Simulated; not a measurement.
Input of the mobility step, LDA, finite-displacement electron-phonon coupling, linearised Boltzmann equation, Si (Fd-3m). Condition of this run: hydrostatic pressure 4 GPa (the target of the relaxation).

Input:
```
crystal:
  lattice:
    - [0.0, 2.6668330469, 2.6668330469]
    - [2.6668330469, 0.0, 2.6668330469]
    - [2.6668330469, 2.6668330469, 0.0]
  atoms:
    - { symbol: Si, position: [0.0, 0.0, 0.0] }
    - { symbol: Si, position: [0.25, 0.25, 0.25] }
kpoints:
  mp_grid: { grid: [8, 8, 8] }
hamiltonian:
  xc: lda
  pseudopotentials: { kind: paw }
scf:
  occupations: { method: fixed }
phonons:
  supercell: [4, 4, 4]
  carrier_mobility: { temperatures: [150, 200, 250, 300, 350, 400, 500, 600] }
```

An excerpt of its output:

```
--- Carrier mobility (electrons): potentials and phonons of a 4×4×4 supercell ---
  scattering by the run's harmonic phonons alone; scattering by impurities, by other carriers and their screening is left out, and so is spin–orbit coupling
  band edge at 7.0052 eV
  valley at (0.0000 0.4216 0.4216), 6 points alike, 0.00 meV above the edge
  a displaced site's charge and quadrupole, each over the dielectric constant: up to 0.000 e and 0.509 e·Å; the charges' sum missed by 0.100 e
  the run chose the mesh 102×102×102 (1.5 steps from a valley's bottom to the thermal energy of 150 K, as the couplings on a denser one leave too little of the memory); type phonons.carrier_mobility.mesh for another
  mobility, cm²/(V·s), of a tensor a third of its trace; what the velocities' spread within the cells of the mesh adds; mean energy transported, in kT; Lorenz number, in (k/e)²:
           mesh  steps/k_T     T (K)         cm⁻³     solution         MRTA        SERTA  in cells    energy    Lorenz
    102×102×102       1.46    150.00          few     7.5134e3     7.4858e3     7.2522e3    8.03 %     1.811     1.407
    102×102×102       1.69    200.00          few     4.0796e3     4.0683e3     3.9542e3    6.13 %     1.739     1.271
    102×102×102       1.89    250.00          few     2.4771e3     2.4718e3     2.4105e3    5.03 %     1.686     1.236
    102×102×102       2.07    300.00          few     1.6351e3     1.6323e3     1.5963e3    4.31 %     1.649     1.246
    102×102×102       2.23    350.00          few     1.1484e3     1.1468e3     1.1241e3    3.81 %     1.625     1.276
    102×102×102       2.39    400.00          few     8.4531e2     8.4434e2     8.2919e2    3.43 %     1.609     1.314
    102×102×102       2.67    500.00          few     5.0696e2     5.0652e2     4.9900e2    2.91 %     1.595     1.401
    102×102×102       2.93    600.00          few     3.3458e2     3.3434e2     3.3022e2    2.54 %     1.597     1.489
       51×51×51       0.73    150.00          few     7.9693e3     7.9394e3     7.8963e3   31.02 %     1.746     1.404
       51×51×51       0.84    200.00          few     4.2077e3     4.1956e3     4.1664e3   24.24 %     1.704     1.275
       51×51×51       0.94    250.00          few     2.5224e3     2.5168e3     2.4987e3   20.13 %     1.664     1.241
       51×51×51       1.03    300.00          few     1.6541e3     1.6511e3     1.6395e3   17.36 %     1.635     1.250
       51×51×51       1.12    350.00          few     1.1575e3     1.1559e3     1.1481e3   15.38 %     1.615     1.278
       51×51×51       1.19    400.00          few     8.5013e2     8.4910e2     8.4372e2   13.87 %     1.602     1.315
       51×51×51       1.34    500.00          few     5.0860e2     5.0813e2     5.0535e2   11.74 %     1.590     1.401
       51×51×51       1.46    600.00          few     3.3529e2     3.3503e2     3.3352e2   10.29 %     1.593     1.489
  SERTA leaves out what is scattered into a state
  not converged in the mesh: from the mesh of half the divisions the mobility moves by up to 6.07 %; 8.0 % of it stand in the velocities' spread within the cells; MRTA moves by up to 6.06 %
  the changes of the potential over all sites missed a rigid shift's by 0.01 % (the site terms' by 0.14 %)
  the long waves of the potentials, up to 0.510 1/Å, are read off 3 elongated supercells
  the phonons are corrected at the wavevectors of the elongated supercells: the repeat alone misses a frequency there by up to 9.30 %, and what leaves one of them out by up to 6.44 %
```

Scattering by harmonic phonons alone: no impurities, screening or carrier-carrier scattering, bands fixed at 0 K. From a coarser fine mesh the values given move by up to 6 %. The mesh was bound by memory.
